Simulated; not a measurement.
Consider Ag in the fcc (Cu type) structure (space group Fm-3m, No. 225; a = 4.1489 Å; relaxed with 0.1 eV smearing). Axes: x, y, z lie along the cube axes.

Computed with plane-wave PAW DFT at the PBE level (unnamed code 420 eV), no spin-orbit coupling, earlier PAW set.

Before the change:

The pressure is 0.0 GPa and the shortest interatomic distance is 2.934 Å.

The change: biaxial strain +1.24 %, plane normal [110], relaxed out of plane (Cartesian); in-plane vectors clamped, the third vector and the atoms free.

**Question.** How does this affect the energy relative to the base, pressure, shortest interatomic distance and ratio −ε⊥/ε∥?

**Answer.** The energy goes up by 2.2 meV/atom; the pressure (mean of the normal stresses, compression positive) goes from zero to -1.0 GPa; the shortest interatomic distance drops by 0.036 Å, from 2.934 Å to 2.898 Å; the ratio −ε⊥/ε∥ comes out as 0.99.

A biaxial case was relaxed in a doubled cell and then solved in the primitive one. Whether these cells are dynamically stable was not tested.
